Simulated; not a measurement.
A (6,0) BP nanotube has 24 atoms in a period of 5.542 Å, a mean diameter of 6.27 Å, and lies 140 meV/atom over the flat sheet relaxed at the same level.

All values below come from PBE (plane waves to 420 eV, PAW). Mesh 1×1×6. No spin polarisation. Periodic along z alone, with about 11 Å of vacuum beside it. A hypothetical model, rolled from the flat sheet. It keeps the symmetry and period of its start, so it need not be a minimum against all distortions.

Question: Which bending rigidity of the sheet does this imply in the thin-plate picture?

Answer: A plate bent to radius R stores D/(2R²) an area. The area an atom is π × 6.27 × 5.542/24 = 4.55 Å², so the stored energy is 0.140/4.55 = 0.0308 eV/Å². With R = 3.135 Å, D = 2R² × 0.0308 = 0.61 eV.
